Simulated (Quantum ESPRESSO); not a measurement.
# A self-consistent single point of Mg2ZnP2 (P3m1, 5 atoms in the cell) with Quantum ESPRESSO

Level of theory: PBEsol, SSSP 1.1.2 efficiency (PBE) pseudopotentials (plane waves; Quantum ESPRESSO).

The input file:

```fortran
&control
 calculation = 'scf',
 prefix = 'scf',
 outdir = './tmp/',
 pseudo_dir = './',
 tprnfor = .true.,
 tstress = .true.,
/
&system
 ibrav = 0,
 nat = 5,
 ntyp = 3,
 ecutwfc = 50,
 ecutrho = 400,
 occupations = 'fixed',
 nbnd = 21,
 input_dft = 'pbesol',
/
&electrons
 conv_thr = 1.0d-10,
 mixing_beta = 0.4,
/
ATOMIC_SPECIES
Mg    24.3050  Mg.pbe-n-kjpaw_psl.0.3.0.UPF
Zn    65.3800  Zn_pbe_v1.uspp.F.UPF
P     30.9738  P.pbe-n-rrkjus_psl.1.0.0.UPF
ATOMIC_POSITIONS crystal
Mg    0.6666666667    0.3333333333    0.6341500000
Mg    0.3333333333    0.6666666667    0.9942700000
Zn    0.0000000000    0.0000000000    0.3614200000
P     0.0000000000    0.0000000000    0.7667100000
P     0.6666666667    0.3333333333    0.2434500000
K_POINTS automatic
6 6 4  0 0 0
CELL_PARAMETERS angstrom
   4.1071965344     0.0000000000     0.0000000000
  -2.0535982672     3.5569365372     0.0000000000
   0.0000000000     0.0000000000     6.6956980000
```

The program printed (abridged):

```
     file Mg.pbe-n-kjpaw_psl.0.3.0.UPF: wavefunction(s)  3S renormalized

     Message from routine setup:
     using ibrav=0 with symmetry is DISCOURAGED, use correct ibrav instead
     G-vector sticks info
     --------------------
     sticks:   dense  smooth     PW     G-vecs:    dense   smooth      PW
     Sum        1663     835    253                89199    31563    5059

     bravais-lattice index     =            0
     lattice parameter (alat)  =       7.7615  a.u.
     unit-cell volume          =     660.1066 (a.u.)^3
     number of atoms/cell      =            5
     number of atomic types    =            3
     number of electrons       =        34.00
     number of Kohn-Sham states=           21
     kinetic-energy cutoff     =      50.0000  Ry
     charge density cutoff     =     400.0000  Ry
     scf convergence threshold =      1.0E-10
     mixing beta               =       0.4000
     number of iterations used =            8  plain     mixing
     Exchange-correlation= PBESOL
                           (   1   4  10   8   0   0   0)

     crystal axes: (cart. coord. in units of alat)
               a(1) = (   1.000000   0.000000   0.000000 )
               a(2) = (  -0.500000   0.866025   0.000000 )
               a(3) = (   0.000000   0.000000   1.630236 )

     reciprocal axes: (cart. coord. in units 2 pi/alat)
               b(1) = (  1.000000  0.577350 -0.000000 )
               b(2) = (  0.000000  1.154701  0.000000 )
               b(3) = (  0.000000 -0.000000  0.613408 )

     ./Mg.pbe-n-kjpaw_psl.0.3.0.UPF
     Pseudo is Projector augmented-wave + core cor, Zval =  2.0
     Shape of augmentation charge: PSQ
     Using radial grid of 1129 points,  4 beta functions with:
     Q(r) pseudized with 0 coefficients

     ./Zn_pbe_v1.uspp.F.UPF
     Pseudo is Ultrasoft, Zval = 20.0
     Using radial grid of  943 points,  6 beta functions with:
     Q(r) pseudized with  8 coefficients,  rinner =    1.100   1.100   1.100
                                                       1.100   1.100

     ./P.pbe-n-rrkjus_psl.1.0.0.UPF
     Pseudo is Ultrasoft + core correction, Zval =  5.0
     Using radial grid of 1147 points,  6 beta functions with:
     Q(r) pseudized with 0 coefficients

     atomic species   valence    mass     pseudopotential
     Mg                2.00    24.30500     Mg( 1.00)
     Zn               20.00    65.38000     Zn( 1.00)
     P                 5.00    30.97380     P ( 1.00)

      6 Sym. Ops. (no inversion) found

   Cartesian axes

     site n.     atom                  positions (alat units)
         1        Mg     tau(   1) = (   0.5000000   0.2886751   1.0338139  )
         2        Mg     tau(   2) = (  -0.0000000   0.5773503   1.6208943  )
         3        Zn     tau(   3) = (   0.0000000   0.0000000   0.5891997  )
         4        P      tau(   4) = (   0.0000000   0.0000000   1.2499179  )
         5        P      tau(   5) = (   0.5000000   0.2886751   0.3968809  )

     number of k points=    24
                       cart. coord. in units 2pi/alat
        k(    1) = (   0.0000000   0.0000000   0.0000000), wk =   0.0138889
        k(    2) = (   0.0000000   0.0000000   0.1533521), wk =   0.0277778
        k(    3) = (   0.0000000   0.0000000  -0.3067041), wk =   0.0138889
   [... 21 lines left out ...]

     Dense  grid:    89199 G-vectors     FFT dimensions: (  50,  50,  81)

     Smooth grid:    31563 G-vectors     FFT dimensions: (  36,  36,  60)

     Initial potential from superposition of free atoms

     starting charge      33.9977, renormalised to      34.0000

     Self-consistent Calculation

     iteration #  1     ecut=    50.00 Ry     beta= 0.40
     Davidson diagonalization with overlap
     ethr =  1.00E-02,  avg # of iterations =  4.4

     Threshold (ethr) on eigenvalues was too large:
     Diagonalizing with lowered threshold

     Davidson diagonalization with overlap
     ethr =  9.29E-04,  avg # of iterations =  1.2

     total energy              =    -554.76871108 Ry
     estimated scf accuracy    <       0.30287072 Ry

     iteration #  2     ecut=    50.00 Ry     beta= 0.40
     Davidson diagonalization with overlap
     ethr =  8.91E-04,  avg # of iterations =  2.0

     total energy              =    -554.82497697 Ry
     estimated scf accuracy    <       0.03801579 Ry

     iteration #  3     ecut=    50.00 Ry     beta= 0.40
     Davidson diagonalization with overlap
     ethr =  1.12E-04,  avg # of iterations =  3.6

     total energy              =    -554.82991739 Ry
     estimated scf accuracy    <       0.00638186 Ry

   [... 7 blocks of this kind left out ...]

     iteration # 11     ecut=    50.00 Ry     beta= 0.40
     Davidson diagonalization with overlap
     ethr =  5.10E-12,  avg # of iterations =  9.0

     total energy              =    -554.83048647 Ry
     estimated scf accuracy    <          3.8E-10 Ry

     iteration # 12     ecut=    50.00 Ry     beta= 0.40
     Davidson diagonalization with overlap
     ethr =  1.13E-12,  avg # of iterations =  3.5

     End of self-consistent calculation

          k = 0.0000 0.0000 0.0000 (  3971 PWs)   bands (ev):

  -119.8400 -74.0149 -74.0071 -74.0071  -5.1876  -3.8586  -1.0154  -1.0154
    -0.8232  -0.8232  -0.7649   0.7497   5.0549   5.0549   5.8741   5.8741
     5.9776   6.9327   7.9999   9.9705   9.9705

          k = 0.0000 0.0000 0.1534 (  3934 PWs)   bands (ev):

  -119.8400 -74.0148 -74.0071 -74.0071  -5.0587  -4.0910  -1.0154  -1.0154
    -0.8631  -0.8237  -0.8237   1.3891   4.6815   5.1479   5.1479   5.7697
     5.7697   7.4482   8.5324   9.8175   9.8175

   [... 22 blocks of this kind left out ...]

     highest occupied, lowest unoccupied level (ev):     5.9776    6.9327

!    total energy              =    -554.83048647 Ry
     estimated scf accuracy    <          7.2E-11 Ry

     The total energy is the sum of the following terms:
     one-electron contribution =    -552.85171459 Ry
     hartree contribution      =     285.14901256 Ry
     xc contribution           =     -53.58362206 Ry
     ewald contribution        =    -172.68883066 Ry
     one-center paw contrib.   =     -60.85533172 Ry

     convergence has been achieved in  12 iterations

     Forces acting on atoms (cartesian axes, Ry/au):

     atom    1 type  1   force =     0.00000000    0.00000000   -0.00091135
     atom    2 type  1   force =     0.00000000    0.00000000   -0.00178601
     atom    3 type  2   force =     0.00000000    0.00000000   -0.00091035
     atom    4 type  3   force =     0.00000000    0.00000000   -0.00111636
     atom    5 type  3   force =     0.00000000    0.00000000    0.00472407

     Total force =     0.005330     Total SCF correction =     0.000054

          total   stress  (Ry/bohr**3)                   (kbar)     P=      -50.21
  -0.00035010   0.00000000   0.00000000          -51.50        0.00        0.00
   0.00000000  -0.00035010   0.00000000            0.00      -51.50        0.00
   0.00000000   0.00000000  -0.00032377            0.00        0.00      -47.63

   JOB DONE.
```

The run converged in 12 iterations.

The starting cell comes from a database of computed structures (which also holds hypothetical and non-ambient phases and stackings), without a prior relaxation at this level. Its lattice was rescaled by a random factor within 2.5 % of one. With a pressure of about -5 GPa the cell is away from its equilibrium volume at this level.

Cost on one core of a shared machine: roughly 60 s.
